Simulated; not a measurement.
Base system: WSe$_{2}$ in a hypothetical rutile structure (the real compound is layered; space group P4_2/mnm, No. 136; a = 6.151 Å, c = 3.311 Å).

Level of theory: PBEsol, without spin-orbit coupling.

One change was made to it. Results:

The density drops by 3.68 g/cm³ to 5.38 g/cm³; the c/a ratio rises by 0.065, from 0.538 to 0.604.

Name the change that was made.
A) W → Mo
B) Se → Ir
C) W → Te

C, W → Te. For comparison, the density in the other runs: Se → Ir gives 16.41 g/cm³; W → Mo gives 6.77 g/cm³.

A substituted structure can be a hypothetical phase: it was relaxed in the symmetry of its start and not tested for stability.
